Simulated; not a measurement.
Electronic density of states of amorphous In₉Ga₉Zn₉O₃₆Cu, density 5.81 g/cm³, on a 2×2×2 Γ-centred mesh with a Gaussian width of 0.1 eV; energies count from the Fermi level. Cell and mesh are small, so fine structure isn't converged. The empty stretch from -0.9 to -0.3 eV is no band gap but an artefact of the coarse mesh: the lowest conduction band, partly filled here, has its bottom at the zone centre below this stretch and crosses it between the mesh points. Level of theory: PBE, scalar-relativistic without spin-orbit coupling (plane waves to 420 eV, PAW). Sampling: a 2×2×2 Γ-centred mesh; Fermi-Dirac width 0.02 eV; collinear spin, started from a total moment of 1 μB (the moments died out). The levels at the Fermi energy are partly filled. A closed spacing in one fast-quenched cell at PBE doesn't show the material to be a metal.

The cell was made by melting and quenching with the CHGNet potential and then relaxed with DFT. O atoms were pushed apart under 1.9 Å during the dynamics, to hinder bonds among them. The hot cell started wider than the set density and was brought back towards it in steps. It is the lowest in DFT energy of 2 quenches. It is a model cell: composition and starting density were chosen by hand, and all elements were melted together. No dispersion term was used. Its density started from a set value of 5.95 and ended at 5.81 g/cm³. The quench (nominally 260 K/ps over its main leg) was far faster than any real one, so the model tends to hold more defects than a real film. One small periodic cell is one sample of the glass; other quenches scatter about these values. Volume and shape were free in the relaxation. On a 2×2×2 Γ-centred mesh force components of up to 0.15 eV/Å stay, since the relaxation ran on the zone centre alone.

| E - EF (eV) | states/(eV atom) |
|---|---|
| -12.00 | 0.00 |
| -11.90 | 0.00 |
| -11.80 | 0.00 |
| -11.70 | 0.00 |
| -11.60 | 0.00 |
| -11.50 | 0.00 |
| -11.40 | 0.00 |
| -11.30 | 0.00 |
| -11.20 | 0.00 |
| -11.10 | 0.00 |
| -11.00 | 0.00 |
| -10.90 | 0.00 |
| -10.80 | 0.00 |
| -10.70 | 0.00 |
| -10.60 | 0.00 |
| -10.50 | 0.00 |
| -10.40 | 0.00 |
| -10.30 | 0.00 |
| -10.20 | 0.00 |
| -10.10 | 0.00 |
| -10.00 | 0.00 |
| -9.90 | 0.00 |
| -9.80 | 0.00 |
| -9.70 | 0.00 |
| -9.60 | 0.00 |
| -9.50 | 0.00 |
| -9.40 | 0.00 |
| -9.30 | 0.00 |
| -9.20 | 0.00 |
| -9.10 | 0.00 |
| -9.00 | 0.00 |
| -8.90 | 0.00 |
| -8.80 | 0.00 |
| -8.70 | 0.00 |
| -8.60 | 0.01 |
| -8.50 | 0.10 |
| -8.40 | 0.23 |
| -8.30 | 0.27 |
| -8.20 | 0.31 |
| -8.10 | 0.38 |
| -8.00 | 0.34 |
| -7.90 | 0.35 |
| -7.80 | 0.39 |
| -7.70 | 0.44 |
| -7.60 | 0.55 |
| -7.50 | 0.74 |
| -7.40 | 0.92 |
| -7.30 | 1.01 |
| -7.20 | 1.03 |
| -7.10 | 1.06 |
| -7.00 | 1.07 |
| -6.90 | 1.21 |
| -6.80 | 1.38 |
| -6.70 | 1.38 |
| -6.60 | 1.33 |
| -6.50 | 1.28 |
| -6.40 | 1.18 |
| -6.30 | 0.99 |
| -6.20 | 0.77 |
| -6.10 | 0.64 |
| -6.00 | 0.61 |
| -5.90 | 0.64 |
| -5.80 | 0.63 |
| -5.70 | 0.58 |
| -5.60 | 0.61 |
| -5.50 | 0.63 |
| -5.40 | 0.63 |
| -5.30 | 0.67 |
| -5.20 | 0.67 |
| -5.10 | 0.67 |
| -5.00 | 0.64 |
| -4.90 | 0.61 |
| -4.80 | 0.55 |
| -4.70 | 0.58 |
| -4.60 | 0.70 |
| -4.50 | 0.76 |
| -4.40 | 0.64 |
| -4.30 | 0.65 |
| -4.20 | 0.70 |
| -4.10 | 0.71 |
| -4.00 | 0.79 |
| -3.90 | 0.74 |
| -3.80 | 0.72 |
| -3.70 | 0.76 |
| -3.60 | 0.79 |
| -3.50 | 0.82 |
| -3.40 | 0.88 |
| -3.30 | 0.90 |
| -3.20 | 0.89 |
| -3.10 | 0.95 |
| -3.00 | 1.05 |
| -2.90 | 1.09 |
| -2.80 | 1.08 |
| -2.70 | 1.00 |
| -2.60 | 0.86 |
| -2.50 | 0.75 |
| -2.40 | 0.69 |
| -2.30 | 0.55 |
| -2.20 | 0.25 |
| -2.10 | 0.19 |
| -2.00 | 0.29 |
| -1.90 | 0.14 |
| -1.80 | 0.02 |
| -1.70 | 0.03 |
| -1.60 | 0.15 |
| -1.50 | 0.31 |
| -1.40 | 0.27 |
| -1.30 | 0.14 |
| -1.20 | 0.03 |
| -1.10 | 0.02 |
| -1.00 | 0.01 |
| -0.90 | 0.00 |
| -0.80 | 0.00 |
| -0.70 | 0.00 |
| -0.60 | 0.00 |
| -0.50 | 0.00 |
| -0.40 | 0.00 |
| -0.30 | 0.00 |
| -0.20 | 0.01 |
| -0.10 | 0.06 |
| 0.00 | 0.06 |
| 0.10 | 0.05 |
| 0.20 | 0.04 |
| 0.30 | 0.01 |
| 0.40 | 0.03 |
| 0.50 | 0.06 |
| 0.60 | 0.04 |
| 0.70 | 0.08 |
| 0.80 | 0.12 |
| 0.90 | 0.11 |
| 1.00 | 0.06 |
| 1.10 | 0.03 |
| 1.20 | 0.04 |
| 1.30 | 0.06 |
| 1.40 | 0.08 |
| 1.50 | 0.08 |
| 1.60 | 0.09 |
| 1.70 | 0.13 |
| 1.80 | 0.15 |
| 1.90 | 0.20 |
| 2.00 | 0.22 |
| 2.10 | 0.24 |
| 2.20 | 0.20 |
| 2.30 | 0.16 |
| 2.40 | 0.20 |
| 2.50 | 0.24 |
| 2.60 | 0.22 |
| 2.70 | 0.22 |
| 2.80 | 0.26 |
| 2.90 | 0.28 |
| 3.00 | 0.26 |
| 3.10 | 0.25 |
| 3.20 | 0.27 |
| 3.30 | 0.28 |
| 3.40 | 0.29 |
| 3.50 | 0.27 |
| 3.60 | 0.33 |
| 3.70 | 0.36 |
| 3.80 | 0.30 |
| 3.90 | 0.27 |
| 4.00 | 0.30 |
| 4.10 | 0.32 |
| 4.20 | 0.33 |
| 4.30 | 0.31 |
| 4.40 | 0.33 |
| 4.50 | 0.32 |
| 4.60 | 0.29 |
| 4.70 | 0.33 |
| 4.80 | 0.32 |
| 4.90 | 0.34 |
| 5.00 | 0.32 |
| 5.10 | 0.34 |
| 5.20 | 0.37 |
| 5.30 | 0.28 |
| 5.40 | 0.28 |
| 5.50 | 0.25 |
| 5.60 | 0.26 |
| 5.70 | 0.30 |
| 5.80 | 0.29 |
| 5.90 | 0.31 |
| 6.00 | 0.32 |
| 6.10 | 0.32 |
| 6.20 | 0.32 |
